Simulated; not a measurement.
**RuBr₃ (space group P6_3/mcm, No. 193; made of chains)**

```yaml
crystal:
  lattice:
    - [6.52999, 0.00000, 0.00000]
    - [-3.26499, 5.65514, 0.00000]
    - [0.00000, 0.00000, 5.79955]
  atoms:
    - { symbol: Ru, position: [0.00000, 0.00000, 0.00000] }
    - { symbol: Ru, position: [0.00000, 0.00000, 0.50000] }
    - { symbol: Br, position: [0.00000, 0.30726, 0.25000] }
    - { symbol: Br, position: [0.00000, 0.69274, 0.75000] }
    - { symbol: Br, position: [0.69274, 0.00000, 0.75000] }
    - { symbol: Br, position: [0.30726, 0.00000, 0.25000] }
    - { symbol: Br, position: [0.69274, 0.69274, 0.25000] }
    - { symbol: Br, position: [0.30726, 0.30726, 0.75000] }
```

Computed with an electronic-structure code, PBEsol, PAW, cutoff 420 eV, no spin-orbit coupling. Γ-centred 8×8×8 mesh, Fermi–Dirac width 0.05 eV.

The volume per atom is 26.77 Å³ and the density is 5.28 g/cm³. The band gap comes out as zero and the total energy is -3506.786 eV/atom (σ→0; compares only within this code and set-up).

The symmetry holds the Ru atoms equally spaced along the chains. In the low-temperature form of RuBr₃ they pair up, which can open a gap, so the zero gap here belongs to the unpaired chains. Whether this cell is dynamically stable was not tested. No Hubbard U is applied, and correlation can decide whether such a compound is a metal. All final runs are without spin polarisation. No dispersion term is included in the PBEsol runs.
